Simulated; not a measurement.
For fluorite CoSi₂, rVV10 (plane waves, PAW) gives:

```
Quantity                    Result
------------------  --------------
lattice constant a         5.384 Å
formation enthalpy  -0.353 eV/atom
```

Q: What does HSE06 (plane waves, PAW) give for the same quantities?

A: 
- lattice constant a: 5.296 Å (drops by 1.6 %)
- formation enthalpy: -0.359 eV/atom (moves by -0.006 eV/atom)

For comparison: lattice constant a 5.365 Å (measured, room temperature, not corrected to a static lattice; as tabulated in Hegde and Bowen (2014), arXiv:1405.1317); formation enthalpy -0.362 eV/atom (measured, 298 K, copied from a table, unchecked, not corrected to a static lattice; as tabulated in Wang et al. (2021), doi:10.1038/s41598-021-94550-5).

Changes are worked out from the printed values.

CoSi₂ is at each level's own relaxed cell (rVV10 13.01, HSE06 12.38 Å³/atom). Formation enthalpies are against hcp Co and diamond Si. For HSE06, the Co reference is a single-point run at a fixed cell, not relaxed with HSE06, and the k mesh for CoSi₂ is coarser (8×8×8 against 12×12×12 with rVV10), so the small change in formation enthalpy shouldn't be read as a real difference between the functionals.

The crystal itself was run without spin with rVV10, HSE06.

Caveats: hybrids on metals are sensitive to the k mesh and can open a false gap (HSE06). The program's density-functional and Hartree–Fock values are scalar-relativistic unless marked +SOC, with PAW data made under PBE.
